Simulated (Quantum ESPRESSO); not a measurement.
Worked example: relaxation of the atoms of TiB2 (P6mm, 3 atoms in the cell) in Quantum ESPRESSO.

Computed with PBE, PseudoDojo standard norm-conserving (PBE) pseudopotentials (plane waves; Quantum ESPRESSO).

Input as run:

```fortran
&control
    calculation = 'relax'
    prefix = 'pwscf'
    outdir = './work'
    pseudo_dir = './'
    forc_conv_thr = 3.9e-05
/
&system
    ibrav = 4
    celldm(1) = 5.6972411466
    celldm(3) = 1.066006537090
    nat = 3
    ntyp = 2
    ecutwfc = 85
    occupations = 'smearing'
    smearing = 'fermi-dirac'
    degauss = 0.0073499
/
&electrons
    conv_thr = 1.0d-10
/
&ions
/
ATOMIC_SPECIES
Ti    47.8670  Ti.upf
B     10.8100  B.upf
ATOMIC_POSITIONS alat
Ti    0.0000000000    0.0000000000    0.0497537231
B     0.0000000000    0.5773502692    0.5330032685
B     0.5000000000    0.2886751346    0.5330032685
K_POINTS automatic
9 9 7  0 0 0
```

Log, with long lists cut:

```
     Self-consistent Calculation

     iteration #  1     ecut=    85.00 Ry     beta= 0.70

     total energy              =    -130.47269333 Ry
     estimated scf accuracy    <       0.44637555 Ry

     iteration #  2     ecut=    85.00 Ry     beta= 0.70

     total energy              =    -130.39569076 Ry
     estimated scf accuracy    <       1.39712199 Ry

     iteration #  3     ecut=    85.00 Ry     beta= 0.70

     total energy              =    -130.69532400 Ry
     estimated scf accuracy    <       0.01812368 Ry

   [... 8 blocks of this kind left out ...]

     iteration # 12     ecut=    85.00 Ry     beta= 0.70

     total energy              =    -130.69701041 Ry
     estimated scf accuracy    <          2.5E-10 Ry

     iteration # 13     ecut=    85.00 Ry     beta= 0.70
     End of self-consistent calculation

     the Fermi energy is    15.4047 ev

!    total energy              =    -130.69701041 Ry
     estimated scf accuracy    <          9.6E-13 Ry
     smearing contrib. (-TS)   =      -0.00097888 Ry
     internal energy E=F+TS    =    -130.69603153 Ry

     convergence has been achieved in  13 iterations

     Forces acting on atoms (cartesian axes, Ry/au):

     atom    1 type  1   force =     0.00000000   -0.00000000   -0.09076816
     atom    2 type  2   force =     0.00000000    0.00000000    0.04538408
     atom    3 type  2   force =    -0.00000000   -0.00000000    0.04538408

     Total force =     0.111168     Total SCF correction =     0.000001

     BFGS Geometry Optimization
     Energy error            =      1.2E-02 Ry
     Gradient error          =      9.1E-02 Ry/Bohr

   [... lines left out ...]
     the Fermi energy is    15.4385 ev
!    total energy              =    -130.70966752 Ry
     Total force =     0.000032     Total SCF correction =     0.000004
     bfgs converged in   4 scf cycles and   3 bfgs steps
   [... lines left out ...]

     End of BFGS Geometry Optimization

     Final energy             =    -130.7096675165 Ry

     File ./work/pwscf.bfgs deleted, as requested
Begin final coordinates

ATOMIC_POSITIONS (alat)
Ti               0.0000000000       -0.0000000000        0.0165945362
B                0.0000000000        0.5773502692        0.5495828619
B                0.5000000000        0.2886751346        0.5495828619
End final coordinates

   JOB DONE.
```

The run converged.  The full log also holds: “SCF correction compared to forces is large: reduce conv_thr to get better values”.

Summary of the result:
| Property | Result |
|---|---|
| Free energy E − TS | -1778.3956 eV |
| Fermi level (on the code's own zero) | 15.44 eV |
| Relaxation steps | 3 |

The starting cell has typed, rounded lattice constants, without a prior relaxation at this level. Its lattice was rescaled by up to half a per cent. For this run, on top of that: one atom moved by 0.15 angstrom. Spin polarisation is off. The relaxation keeps the symmetry of its start, so its end need not be a minimum.

Cost on one core of a shared machine: roughly 90 s.
